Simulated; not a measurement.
Al4C3 (R-3m, No. 166) was calculated with PBE (PAW).

Numerical settings: plane-wave cutoff 500 eV, scalar-relativistic PAW data made under PBE.

Computed at the level's own relaxed cell.

Task: Predict the equilibrium volume per atom, lattice parameter a and c axis length.

Result: 
equilibrium volume per atom: 11.66 Å³/atom
lattice parameter a: 3.355 Å
c axis length: 25.123 Å

The computed numbers hold no vibrational or temperature effects.

Cost on a shared machine: around 3 core-minutes (rough).
